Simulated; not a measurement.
Seebeck coefficient (μV/K, mean over directions) of p-type LiF (Fm-3m) against carrier density, PBEsol, rigid bands. Computed gap 9.05 eV; densities at which minority carriers matter at this gap, or further valleys turn the trend, are left out. Conductivity mass 3.5 mₑ (harmonic mean over directions), N_v = 2.3e21 cm⁻³ at 300 K.

```tsv
hole density	300 K	500 K
1e16 cm⁻³	___	1305
1e17 cm⁻³	1049	1107
1e18 cm⁻³	___	909
3e18 cm⁻³	756	814
1e19 cm⁻³	652	710
3e19 cm⁻³	558	616
1e20 cm⁻³	454	___
3e20 cm⁻³	360	418
1e21 cm⁻³	258	315
```

Question: Fill in the missing entries.

Answer: 
- 1e16 cm⁻³, 300 K: 1247
- 1e18 cm⁻³, 300 K: 851
- 1e20 cm⁻³, 500 K: 512

Rigid bands with a gap fixed in temperature, one relaxation time for all states, no polarons or phonon drag, and whether or not such doping can be reached. Spin-orbit coupling is left out.
